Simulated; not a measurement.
Defect migration in spinel ZnGa2O4: interstitial Li, charge state +1. All values below come from PBE, PAW (plane waves to 420 eV).

Settings: 56 host sites, the relaxed PBE lattice, the Γ point alone, smearing 0.01 eV, spin-restricted, no image-charge correction. Energies are static. The charge state is imposed; whether it is stable for some Fermi level was not computed. Sites that were not tried may lie lower.

Barriers: single points on a 2×2×2 k-point mesh shifted by half a step at the bands' geometries.

Relaxed starting cell (atoms counted from 1):

```xyz
57
Lattice="8.4482 0.0000 0.0000 0.0000 8.4482 0.0000 0.0000 0.0000 8.4482" Properties=species:S:1:pos:R:3 pbc="T T T"
Zn    -0.1213    -0.2583     4.1105
Zn     2.0981     6.3475     2.1174
Ga     3.1620     1.0633     3.1779
Ga     5.2229     7.3778     3.1532
Ga     7.3658     7.3774     1.0105
Ga     1.0442     1.0603     1.0787
O      0.9442     7.5102     0.9624
O      3.0493     1.1684     1.1728
O      5.1685     0.9572     3.2834
O      1.1572     3.0641     1.1694
O      3.2424     7.5071     3.2842
O      3.0535     3.0704     3.0953
O      7.4961     0.9574     0.9566
O      1.1187     1.1369     3.1573
Zn     0.0130     4.2296     0.0019
Zn     2.3232     2.1798     6.5560
Ga     3.1863     5.3348     7.4222
Ga     5.3277     3.1950     7.4280
Ga     7.3649     3.2076     5.2896
Ga     1.0634     5.2696     5.2995
O      0.9858     3.2261     5.2223
O      3.0636     5.3919     5.3994
O      5.1958     5.2040     7.5017
O      1.1378     7.3245     5.3736
O      3.3415     3.3441     7.5779
O      3.0603     7.3215     7.2961
O      7.4977     5.1913     5.1806
O      1.1636     5.3921     7.2996
Zn     4.2215     0.0210     0.0098
Zn     6.3297     6.3479     6.3338
Ga     7.3891     1.0633     7.3986
Ga     1.0553     7.4006     7.4017
Ga     3.1663     7.4002     5.2910
Ga     5.2912     1.0598     5.2801
O      5.1753     7.5096     5.1794
O      7.3676     1.1363     5.3544
O      0.9765     0.9837     7.4481
O      5.3810     3.0643     5.3933
O      7.4963     7.5073     7.4788
O      7.3071     3.0703     7.2895
O      3.2149     0.9829     5.2128
O      5.3848     1.1684     7.2859
Zn     4.2147     4.2303     4.2485
Zn     6.3384     2.0998     2.1265
Ga     7.3609     5.2392     3.1484
Ga     1.0534     3.2065     3.1542
Ga     3.1917     3.1951     1.1160
Ga     5.2765     5.2860     1.0639
O      5.1991     3.2720     0.9873
O      7.2880     5.3671     1.1411
O      0.9447     5.1912     3.2856
O      5.3569     7.2988     1.1447
O      7.4965     3.2615     3.2845
O      7.2099     7.2241     2.9968
O      3.2656     5.2039     0.9835
O      5.3537     5.3674     3.0752
Li     0.8849     1.3550     5.1343
```
Cell charge +1.

End state 1 differs by these moves (Å; atoms that move under 0.08 Å are left out):

| atom | element | Δx | Δy | Δz |
|---|---|---|---|---|
| 1 | Zn | 0.24 | 0.00 | 0.24 |
| 16 | Zn | -0.22 | -0.08 | -0.22 |
| 18 | Ga | -0.08 | 0.00 | -0.08 |
| 24 | O | 0.09 | -0.10 | 0.09 |
| 25 | O | -0.10 | -0.07 | -0.10 |
| 44 | Zn | -0.22 | 0.08 | -0.22 |
| 47 | Ga | -0.08 | 0.00 | -0.08 |
| 49 | O | -0.10 | 0.07 | -0.10 |
| 54 | O | 0.09 | 0.10 | 0.09 |
| 57 | Li | -1.79 | 0.00 | -1.79 |

Task: What is the computed forward and backward barriers to end state 1 (PBE, PAW)?

Result: forward 0.37 eV, backward 0.37 eV; at the saddle point atom 57 has neighbours 2 Ga at 2.24; 2 O at 1.78, 2 O at 1.91; Zn at 2.21 Å. The saddle point's order was not checked, and it lies on a symmetry element of the cell, where a band can be held.
